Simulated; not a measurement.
The reference is ZrN in the rock salt structure (space group Fm-3m, No. 225; a = 4.595 Å; relaxed with 0.1 eV smearing). Axes: x, y, z lie along the cube axes.

The values are results of PBE, without spin-orbit coupling, not measurements.

One thing is altered: tensor shear ε_xz = −1.80 % (engineering shear γ = -0.0360), atoms relaxed at fixed cell.

Problem. Predict the stress tensor and what it implies for the stiffness.

Solution. Stress of the strained cell less that of the base (GPa, compression positive):
```
    0.1     0.0     4.4
    0.0     0.0     0.0
    4.4     0.0     0.1
```

Then −Δσ/γ with γ = 2ε = -0.0360 gives secant stiffness values (nonlinear terms included at this strain): C55 ≈ 121 GPa.

As a check, the harmonic strain energy −½ V₀ Δσ:ε is 5.9 meV/atom; the computed energy rise is 5.9 meV/atom.

Whether these cells are dynamically stable was not tested. The final runs are not spin-polarised.
